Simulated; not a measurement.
Given:

```yaml
crystal:
  lattice:
    - [3.80473, 0.00000, 0.00000]
    - [0.00000, 3.80473, 0.00000]
    - [0.00000, 0.00000, 5.41102]
  atoms:
    - { symbol: Y, position: [0.50000, 0.00000, 0.71165] }
    - { symbol: Y, position: [0.00000, 0.50000, 0.28835] }
    - { symbol: O, position: [0.00000, 0.00000, 0.50000] }
    - { symbol: O, position: [0.50000, 0.50000, 0.50000] }
    - { symbol: F, position: [0.50000, 0.50000, 0.00000] }
    - { symbol: F, position: [0.00000, 0.00000, 0.00000] }
```

A single point on YOF with a change (pressure 0.7 GPa), its geometry relaxed with PBEsol.

All numbers come from an electronic-structure code, PBEsol, PAW, cutoff 420 eV, noncollinear with spin-orbit coupling. Settings: 9×9×6 k-points, 0.05 eV Fermi–Dirac smearing.

Q: Predict the electron mass and gap character.

A: The electron mass is 0.68 mₑ along c, 0.47 mₑ across (at Γ) and the gap character comes out as indirect, A–Z (53 % along) → Γ.

Single points use the geometry relaxed with PBEsol. Load acts through the strain it causes; cell and atoms are relaxed under it. Effective masses come from finite differences of ±0.01 Å⁻¹. Whether these cells are dynamically stable was not tested. The cell was made from YOF (space group P4/nmm, No. 129; a cell from a computed database, its experimental status unchecked) by this change: pressure 0.7 GPa.
